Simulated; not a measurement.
The reference is ZnS in the zinc blende structure (space group F-43m, No. 216; a = 5.443 Å). Axes: x, y, z lie along the cube axes.

Computed with an electronic-structure code, PBE, PAW, cutoff 420 eV, spin-orbit coupling left out.

The change: biaxial strain −1.25 %, plane normal [001], relaxed out of plane (Cartesian); in-plane vectors clamped, the third vector and the atoms free.

**Question.** What does the calculation give for the out-of-plane strain after the change?

**Answer.** The out-of-plane strain amounts to +1.43 %.

**Question.** Predict the new energy relative to the base.

**Answer.** The energy rises by 1.8 meV/atom.

Stability against distortions was not tested.
